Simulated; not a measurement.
Consider GaP in the zinc blende structure (space group F-43m, No. 216; a = 5.4385 Å).

The other end (x = 1) is GaAs in the zinc blende structure (space group F-43m, No. 216): 22.65 Å³/atom, gap 0.42 eV.

Method: DFT with PBEsol, PAW potentials and a 420 eV plane-wave cutoff, no spin-orbit coupling.

Base values:

```
Quantity            Value
---------------  --------
Band gap          1.45 eV
Volume per atom  20.11 Å³
```

The change: As replaces 33.3 % of the P, ordered in a cell of 6 atoms (starting symmetry I-4m2) and fully relaxed.

Tabulated Pauling electronegativity and covalent radius: P 2.19, 1.07 Å; As 2.18, 1.19 Å.

Starting cell:

```yaml
crystal:
  lattice:
    - [0.00000, -2.75697, -2.75697]
    - [0.00000, -2.75697, 2.75697]
    - [-8.27090, 2.75697, 0.00000]
  atoms:
    - { symbol: P, position: [0.25000, 0.75000, 0.50000] }
    - { symbol: P, position: [0.58333, 0.08333, 0.16667] }
    - { symbol: As, position: [0.91667, 0.41667, 0.83333] }
    - { symbol: Ga, position: [0.00000, 0.00000, 0.00000] }
    - { symbol: Ga, position: [0.33333, 0.33333, 0.66667] }
    - { symbol: Ga, position: [0.66667, 0.66667, 0.33333] }
```

Task: How does this affect the band gap?

Result: The band gap shrinks by 0.187 eV to 1.27 eV.

Task: What does the calculation give for the gap character after the change?

Result: The gap character (in this cell's own zone, which can be folded) is direct at Γ.

Task: What does the calculation give for the mean first-shell distances after the change?

Result: The mean first-shell distances comes out as P–Ga 2.367 Å (end compound 2.355 Å), As–Ga 2.426 Å (end compound 2.450 Å).

Task: Predict the new volume per atom.

Result: The volume per atom goes up by 0.81 Å³ (20.11 Å³ → 20.92 Å³).

Each cell is one ordered arrangement of few atoms, which overstates ordering effects compared with a random alloy. Whether these cells are dynamically stable was not tested. k-point labels follow each cell's own Brillouin zone.
